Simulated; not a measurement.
Structure of liquid or glassy (it is in mid-quench) B$_{32}$N$_{32}$H$_{10}$ (periodic cell): The frame is taken from the quench, at a set temperature of 2755 K (mean kinetic temperature of the ramp that ends there 2987 K), run with the CHGNet potential and a short-range wall. N atoms were pushed apart under 1.9 Å during the dynamics, to hinder bonds among them. The volume is set by the preparation, not predicted. It is a model cell: composition and starting density were chosen by hand, and all elements were melted together. Formal charges leave 10 electrons over. Levels lie close to the Fermi energy in this frame, and no moments were tried. The stretch lasted under a few ps.

```
CELL_PARAMETERS angstrom
      8.91782     0.00000     0.00000
      0.00000     8.91782     0.00000
      0.00000     0.00000     8.91782
ATOMIC_POSITIONS crystal
  B  0.32975 0.90276 0.56263
  B  0.74700 0.11079 0.12936
  B  0.24067 0.39126 0.69679
  B  0.38499 0.16128 0.29654
  B  0.62217 0.61359 0.01743
  B  0.07665 0.02953 0.58682
  B  0.26420 0.03386 0.22780
  B  0.75094 0.37588 0.94473
  B  0.11161 0.24624 0.24490
  B  0.27137 0.65996 0.70429
  B  0.42095 0.65454 0.88667
  B  0.63872 0.21810 0.78540
  B  0.86524 0.97756 0.07784
  B  0.01656 0.73832 0.44051
  B  0.05720 0.50003 0.17104
  B  0.61170 0.97289 0.62497
  B  0.59097 0.65323 0.26036
  B  0.42266 0.17683 0.57444
  B  0.14826 0.74630 0.19927
  B  0.76448 0.45881 0.19536
  B  0.47483 0.43667 0.64048
  B  0.93561 0.31341 0.51252
  B  0.29731 0.64758 0.37679
  B  0.07820 0.32476 0.95706
  B  0.19122 0.89809 0.80783
  B  0.26122 0.05188 0.03322
  B  0.77732 0.78921 0.53997
  B  0.93724 0.10087 0.34840
  B  0.64836 0.50234 0.71712
  B  0.54293 0.77338 0.45959
  B  0.82576 0.00892 0.69115
  B  0.80140 0.82717 0.83122
  N  0.54161 0.71416 0.11732
  N  0.54324 0.58690 0.83946
  N  0.45241 0.01629 0.59389
  N  0.93765 0.45478 0.58268
  N  0.82510 0.83117 0.68741
  N  0.18208 0.02875 0.89677
  N  0.25635 0.20896 0.19388
  N  0.70576 0.11402 0.68751
  N  0.64809 0.50463 0.30530
  N  0.15297 0.65315 0.38906
  N  0.72436 0.38184 0.80294
  N  0.34527 0.76240 0.79512
  N  0.41121 0.31037 0.66433
  N  0.83619 0.04529 0.21640
  N  0.35244 0.78364 0.44291
  N  0.27668 0.54166 0.60399
  N  0.00148 0.22636 0.39739
  N  0.03227 0.95337 0.43030
  N  0.69114 0.20264 0.00711
  N  0.63943 0.86027 0.52082
  N  0.86012 0.69887 0.42698
  N  0.97737 0.08469 0.68442
  N  0.00578 0.27448 0.12264
  N  0.92513 0.86726 0.96065
  N  0.16511 0.91514 0.14136
  N  0.14349 0.60010 0.11827
  N  0.20448 0.92662 0.66056
  N  0.41239 0.25884 0.41289
  N  0.43589 0.00002 0.22208
  N  0.60061 0.49628 0.57542
  N  0.75226 0.50881 0.03008
  N  0.13220 0.33841 0.82578
  H  0.57249 0.51098 0.45181
  H  0.96414 0.42105 0.68386
  H  0.56558 0.85685 0.71326
  H  0.89394 0.57042 0.61047
  H  0.00599 0.94302 0.94257
  H  0.47939 0.97250 0.11712
  H  0.54152 0.27594 0.40996
  H  0.78406 0.67749 0.32011
  H  0.16602 0.90520 0.39570
  H  0.15706 0.12048 0.84042
```

These are PBE, scalar-relativistic without spin-orbit coupling (plane waves to 420 eV, PAW) values and carry that method's errors. Sampling: the zone centre alone; Fermi-Dirac width 0.1 eV; no spin polarisation. One k-point is coarse where levels lie close to the Fermi energy, as here: forces can move by some tenths of an eV/Å on a denser mesh.

Problem. What static pressure (without the ions' kinetic part) does the frame have on this sampling and cutoff?

Solution. 6.0 kbar

Problem. Which atoms bear the largest forces, and how large is the r.m.s. force component?

Solution. B2 (12.46 eV/Å along [-0.51, 0.51, -0.70]), B30 (10.97 eV/Å along [-0.60, -0.35, -0.72]), N42 (9.30 eV/Å along [-0.97, 0.23, -0.11]), N46 (9.04 eV/Å along [0.59, -0.28, 0.76]), B28 (7.79 eV/Å along [0.00, -0.99, -0.11]), N43 (7.55 eV/Å along [-0.37, -0.30, -0.88]), N47 (7.50 eV/Å along [0.84, 0.31, 0.44]), N45 (7.38 eV/Å along [-0.58, -0.61, 0.54]). The r.m.s. component is 2.80 eV/Å.
